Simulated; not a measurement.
The starting structures come from a database of crystals and need not be the phases stable at ambient conditions.

By PBEsol, the system below comes out a metal.

Here is the system:

```
CELL_PARAMETERS angstrom
      3.58169     0.00000     0.00000
      0.00000     3.58169     0.00000
      1.79085    -1.79085     1.79085
ATOMIC_POSITIONS crystal
  Zr 0.00000 0.00000 0.00000
```

Space group of this cell: Im-3m, bcc (W type). The cell is taken as given; by PBEsol its mean pressure is -4.4 GPa.

These are PBEsol (plane waves, PAW) values and carry that method's errors.

Varied: the period of the mesh across the current. Costs are rough processor-time ratios of whole runs on one shared host; the tightest setting serves as the reference and is not exact either. The current runs along the normal of (001).

| setting | rough cost against the tightest | ballistic conductance per area (both spins) (× 10¹⁵ S/m²) |
|---|---|---|
| 12×12 | about 1/7 | 1.48 |
| 20×20 | about 1/5 | 1.40 |
| 32×32 | about 1/2 | 1.39 |
| 56×56 | 1 | 1.39 |

Q: Which is the loosest setting from which on the ballistic conductance per area (both spins) stays within 0.042 × 10¹⁵ S/m² of the tightest one?

A: 20×20; its cost against the tightest setting's is about 1/5. The loosest setting misses by 0.083 × 10¹⁵ S/m².
